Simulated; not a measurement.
Point defects in SnS

Consider a 16-atom supercell of SnS in the GeS type structure (space group Pnma, No. 62) at its relaxed geometry.

```
SnS
1.0
   11.15496     0.00000     0.00000
    0.00000     3.99977    -4.26144
    0.00000     3.99977     4.26144
Sn S
8 8
Direct
  0.61841   0.06909   0.68091
  0.61841   0.56909   0.18091
  0.88159   0.06909   0.18091
  0.88159   0.56909   0.68091
  0.38159   0.93091   0.31909
  0.38159   0.43091   0.81909
  0.11841   0.93091   0.81909
  0.11841   0.43091   0.31909
  0.35287   0.88737   0.86263
  0.35287   0.38737   0.36263
  0.14713   0.88737   0.36263
  0.14713   0.38737   0.86263
  0.64713   0.11263   0.13737
  0.64713   0.61263   0.63737
  0.85287   0.11263   0.63737
  0.85287   0.61263   0.13737
```

One neutral defect a cell, atoms relaxed at fixed cell.

Method: DFT with PBE-D3(BJ), PAW potentials and a 420 eV plane-wave cutoff, no SOC.

```tsv
case	largest displacement of a host atom from its site in the perfect cell	pressure
perfect supercell	–	0.0 GPa
In on a Sn site (arrangement A)	0.10 Å	-0.5 GPa
In on a Sn site (arrangement B)	0.11 Å	-0.5 GPa
Si on a Sn site, symmetric start	0.27 Å	-0.8 GPa
```

Other magnetic orders, which the real material may have, were not ruled out. In so small a cell the defect repeats every few ångströms: this is an ordered compound, not a dilute defect. The mesh was chosen for an insulator and is coarse for the gapless case. Defects with a symmetric start kept the site's symmetry and may sit on a saddle; the others started slightly shaken. Starting moments died away, wholly or in part, for In on a Sn site and Si on a Sn site; another magnetic solution may exist. The program warned that a D3 coordination switch lies within reach, so dispersion energies are less smooth here.
